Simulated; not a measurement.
## CsPbBr3: response to strain

The parent structure is CsPbBr3 in the cubic perovskite structure (space group Pm-3m, No. 221).

```yaml
crystal:
  lattice:
    - [6.00278, 0.00000, 0.00000]
    - [0.00000, 6.00278, 0.00000]
    - [0.00000, 0.00000, 6.00278]
  atoms:
    - { symbol: Cs, position: [0.00000, 0.00000, 0.00000] }
    - { symbol: Pb, position: [0.50000, 0.50000, 0.50000] }
    - { symbol: Br, position: [0.50000, 0.00000, 0.50000] }
    - { symbol: Br, position: [0.00000, 0.50000, 0.50000] }
    - { symbol: Br, position: [0.50000, 0.50000, 0.00000] }
```

Strains are applied to the cell and any free atomic positions relax.

All numbers come from PBE/PAW, scalar-relativistic without spin-orbit coupling.

Notes on the quantities. energy relative to the base: free energy F.

```json
[
 {"isotropic strain (%)": "-3", "energy relative to the base (meV/atom)": "22.7"},
 {"isotropic strain (%)": "-2.4", "energy relative to the base (meV/atom)": "14.2"},
 {"isotropic strain (%)": "-1.8", "energy relative to the base (meV/atom)": "7.8"},
 {"isotropic strain (%)": "-1.2", "energy relative to the base (meV/atom)": "3.4"},
 {"isotropic strain (%)": "-0.6", "energy relative to the base (meV/atom)": "?"},
 {"isotropic strain (%)": "0", "energy relative to the base (meV/atom)": "0.0"}
]
```

Q: Fit ΔE = Aε² + Bε³ (ε in %) to the rows shown and predict the withheld row.

A: Least squares on the printed values gives A = 2.24 and B = -0.094 meV/atom (largest residual 0.0 meV/atom); this predicts 0.8 meV/atom, and the run gives 0.8 meV/atom, in agreement.

No phonon test of stability was made. Many cubic perovskites are stable only at high temperature; tilts and polar distortions were not tested. This is not the structure that CsPbBr3 has at room temperature and ambient pressure.
